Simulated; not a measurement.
The net magnetic moment of the cell in a series of structures.

Cell A: Co (hcp, P6₃/mmc), 36 atoms in the cell, the relaxed perfect crystal repeated, atoms not moved again, k-point mesh 6×6×5 on the run's own vectors.

Cell B: a supercell of 36 sites of Co (hcp, P6₃/mmc) with H off the lattice sites (6 Co at 1.79 Å), k-point mesh 6×6×5.
```xyz
37
Lattice="7.4800 0.0000 0.0000 -3.7400 6.4779 0.0000 0.0000 0.0000 8.0739" Properties=species:S:1:pos:R:3 pbc="T T T"
Co     0.0031     1.4377     1.0061
Co     1.2525     0.7164     3.0237
Co     0.0250     1.4251     5.0680
Co     1.2492     0.7183     7.0658
Co    -1.2467     3.6024     1.0061
Co     0.0250     2.8935     3.0058
Co    -1.2467     3.6277     5.0680
Co     0.0031     2.8808     7.0678
Co    -2.4941     5.7577     1.0102
Co    -1.2467     5.0451     3.0237
Co    -2.4931     5.7583     5.0467
Co    -1.2467     5.0413     7.0658
Co     2.4933     1.4404     1.0102
Co     3.7342     0.7164     3.0237
Co     2.4933     1.4392     5.0467
Co     3.7375     0.7183     7.0658
Co     1.2492     3.6003     1.0081
Co     2.4933     2.8794     3.0272
Co     1.2525     3.6022     5.0502
Co     2.4933     2.8782     7.0636
Co     0.0008     5.7577     1.0102
Co     1.2469     5.0382     3.0272
Co    -0.0003     5.7583     5.0467
Co     1.2459     5.0388     7.0636
Co     4.9836     1.4377     1.0061
Co     6.2333     0.6909     3.0058
Co     4.9617     1.4251     5.0680
Co     6.2333     0.7162     7.0678
Co     3.7375     3.6003     1.0081
Co     4.9617     2.8935     3.0058
Co     3.7342     3.6022     5.0502
Co     4.9836     2.8808     7.0678
Co     2.4933     5.7552     1.0081
Co     3.7397     5.0382     3.0272
Co     2.4933     5.7514     5.0502
Co     3.7408     5.0388     7.0636
H     -1.2467     2.1593     4.0369
```

Computed with an electronic-structure code (plane waves, PAW), the program's default PAW set, cutoff 420 eV, 500 eV for r2SCAN. The structures are at rest with PBE, within the held lattices; other levels are single points on them. Neutral cells; Fermi-Dirac smearing of at most 0.10 eV in the solids, energies taken to zero width. The lattices are those relaxed with PBE, so at other levels the solids can be strained, which adds to the spread. Larger cells are relaxed from a start prepared with the learned potential CHGNet, on a coarser mesh till forces fall under 0.03 eV/Å, which some starts already meet. Cells are local rest points, mostly with their start's symmetry. Spin states are those reached from the starting moments, not proven ground states. Values are for these cell sizes. A dispersion term ran beside these levels; it doesn't touch the electrons. Collinear spins.

Question: Predict the net magnetic moment of the cell (μB) of each cell with r2SCAN.

Answer: 
```csv
system,r2SCAN
A,63.83 (1.77 per Co)
B,63.45
```

With r2SCAN the value of A exceeds that of B by 0.38 μB.

Question: Does the picture change with the functional?

Answer: 
```csv
cell,PBE
A,57.70 (1.60 per Co)
B,57.20
```

With PBE the value of A exceeds that of B by 0.5 μB.

The program is an electronic-structure code.
